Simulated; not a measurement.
Consider TiC in the rock salt structure (space group Fm-3m, No. 225; a = 4.333 Å; relaxed with 0.1 eV smearing). Axes: x, y, z lie along the cube axes.

Level of theory: PBE, PAW, 420 eV (no spin-orbit coupling), earlier PAW set.

Perturbation: the cell is stretched by 1.39 % along y with no lateral relaxation; the atoms relax in the strained cell.

### Question
What happens to the energy relative to the base?

### Answer
The energy goes up by 3.0 meV/atom.

### Question
Predict the new stress.

### Answer
The stress (xx, yy, zz, yz, xz, xy; compression positive) comes out as (-1.6, -6.5, -1.6, 0.0, 0.0, 0.0) GPa.

Whether these cells are dynamically stable was not tested. The final runs are not spin-polarised.
